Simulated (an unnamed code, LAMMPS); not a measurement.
# Crystalline Si sphere of radius 1.0 nm in amorphous Si, 1728 atoms

Cell 32.82 × 32.82 × 32.82 Å, Si1728, 1728 atoms. Prepared with LAMMPS with modified Tersoff potential of Kumagai et al. (Si.tersoff.mod): the sphere held while the rest melts and cools at 10 K/ps, then all annealed 20 ps at 900 K and minimised. 

That structure was relaxed on with PBE, support functions at accuracy medium on the grid of 420 eV (unnamed code). Basis: localised support functions (accuracy medium) on a full density matrix. k-points: zone centre alone; occupations: Fermi-Dirac, 0.030 eV; spin polarisation not allowed. Scalar-relativistic, no spin-orbit coupling.

Geometry partly relaxed: the largest remaining force component is 0.270 eV/Å.

Question: What does DFT change in the classical structure?

Answer: The energy falls by 15.8 meV an atom over 12 steps; atoms move by 0.171 Å root mean square, 1.69 Å at most.
```json
[
 {"quantity": "3-fold atoms (%)", "classical minimum": "0.1", "after DFT steps": "1.3"},
 {"quantity": "4-fold atoms (%)", "classical minimum": "87.8", "after DFT steps": "92.7"},
 {"quantity": "5-fold atoms (%)", "classical minimum": "11.7", "after DFT steps": "5.8"},
 {"quantity": "6-fold atoms (%)", "classical minimum": "0.3", "after DFT steps": "0.1"},
 {"quantity": "spread of bond angles (°)", "classical minimum": "13.4", "after DFT steps": "12.0"},
 {"quantity": "energy over the crystal(s), each by its own level (eV/atom)", "classical minimum": "0.176", "after DFT steps": "0.168"}
]
```
